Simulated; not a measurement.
## Na2S: response to strain

Base system: Na$_{2}$S in the anti-fluorite structure (space group Fm-3m, No. 225; a = 6.501 Å). Axes: x, y, z lie along the cube axes.

Strains are applied to the cell and any free atomic positions relax; under biaxial strain the out-of-plane vector relaxes too.

Method: PBEsol/PAW, no spin-orbit coupling.

Candidates:
(a) biaxial strain −2.50 %, plane normal [111], relaxed out of plane
(b) biaxial strain +1.25 %, plane normal [111], relaxed out of plane
(c) biaxial strain +1.67 %, plane normal [111], relaxed out of plane
(d) biaxial strain +2.50 %, plane normal [111], relaxed out of plane
(e) biaxial strain +0.42 %, plane normal [111], relaxed out of plane

Question: Order them by out-of-plane strain, highest first.

Answer: (a) biaxial strain −2.50 %, plane normal [111], relaxed out of plane (+1.73 %), (e) biaxial strain +0.42 %, plane normal [111], relaxed out of plane (-0.27 %), (b) biaxial strain +1.25 %, plane normal [111], relaxed out of plane (-0.79 %), (c) biaxial strain +1.67 %, plane normal [111], relaxed out of plane (-1.08 %), (d) biaxial strain +2.50 %, plane normal [111], relaxed out of plane (-1.60 %)

Whether these cells are dynamically stable was not tested.
